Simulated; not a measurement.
Base system: SnO (space group P4/nmm, No. 129; a = 3.769 Å, c = 4.557 Å; layered, stacked along the Cartesian z axis; relaxed with 0.1 eV smearing).

Calculations: PBEsol-D3(BJ) (plane waves to 420 eV, PAW, scalar-relativistic without spin-orbit coupling).

The change: the cell is scaled by 1.0240 in all directions; the atoms relax in the strained cell.

Problem. What does the calculation give for the largest internal atomic displacement and energy relative to the base after the change?

Solution. The largest internal atomic displacement amounts to 0.052 Å; the energy increases by 14 meV/atom.

No phonon test of stability was made. The final runs are not spin-polarised.

The program is an electronic-structure code.
